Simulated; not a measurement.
Level of theory: PBE with D3(BJ) dispersion (plane waves to 420 eV, PAW).

End structure:

```xyz
35
Lattice="12.8520 0.0000 0.0000 -6.4260 11.1302 0.0000 0.0000 0.0000 20.5000" Properties=species:S:1:pos:R:3 pbc="T T T"
B     -0.0429    -0.0013     7.9986
P     -0.0427     1.8540     8.0009
B     11.2025     2.7816     7.9996
P     -1.6494     4.6366     8.0011
B      9.5963     5.5641     7.9975
P     -3.2554     7.4190     8.0002
B     -4.8610     8.3469     7.9964
P     -4.8620    10.2015     8.0002
B      3.1708    -0.0017     8.0006
P      3.1702     1.8533     7.9968
B      1.5638     2.7817     7.9951
P      1.5634     4.6368     7.9916
B     -0.0431     5.5643     7.9968
P     -0.0427     7.4189     7.9987
B     -1.6488     8.3463     8.0009
P     -1.6491    10.2012     8.0018
B      6.3834    -0.0019     8.0003
P      6.3833     1.8531     7.9973
B      4.7768     2.7788     7.9910
P      4.7762     4.6355     7.9709
B      3.1686     5.5651     7.9779
P      3.1690     7.4193     7.9785
B      1.5635     8.3464     7.9926
P      1.5637    10.2012     7.9995
B      9.5955    -0.0011     7.9985
P      9.5959     1.8540     8.0008
B      7.9895     2.7812     7.9956
P      7.9900     4.6362     7.9921
B      6.3843     5.5635     7.9784
P      6.3833     7.4194     7.9823
B      4.7750     8.3464     7.9836
P      4.7762    10.2014     7.9971
O      4.8088     6.2750    11.3229
H      5.3374     6.9965    10.9463
H      4.8133     5.6034    10.6203
```

Plane-averaged electrostatic potential energy along the normal, in eV from the highest filled level, for one H2O on a flat layer of composition BP (32 atoms a cell), a constructed model, named by its composition alone, at the in-plane lattice given, started with O 2.9 Å from B-P-P:

(z (Å), V (eV)): (3.70, 5.13); (3.99, 5.13); (4.27, 5.12); (4.56, 5.12); (4.84, 5.12); (5.12, 5.11); (5.41, 5.10); (5.69, 5.05); (5.98, 4.95); (6.26, 4.72); (6.55, 4.17); (6.83, 2.89); (7.12, 0.03); (7.40, -6.52); (7.69, -15.82); (7.97, -20.35); (8.26, -16.99); (8.54, -7.95); (8.83, -0.66); (9.11, 2.58); (9.40, 4.03); (9.68, 4.65); (9.97, 4.91); (10.25, 4.97); (10.53, 4.88); (10.82, 4.73); (11.10, 4.71); (11.39, 4.86); (11.67, 5.12); (11.96, 5.40); (12.24, 5.51); (12.53, 5.55); (12.81, 5.56); (13.10, 5.56); (13.38, 5.56); (13.67, 5.57); (13.95, 5.57); (14.24, 5.57); (14.52, 5.57); (14.81, 5.57); (15.09, 5.57); (15.37, 5.57); (15.66, 5.57)

Set-up: 35 atoms; mesh 3x3x1; 0.025 eV smearing; dipole correction on; all atoms relaxed; no symmetry held; no spin, no spin-orbit, no U.

Q: The surface cell has an area of 143.04 Å². What dipole along the normal does the step between the two vacuum levels imply?

A: the top vacuum level lies 0.44 eV above the bottom one; p = −ε₀ A ΔV/e gives -0.348 e·Å a cell.
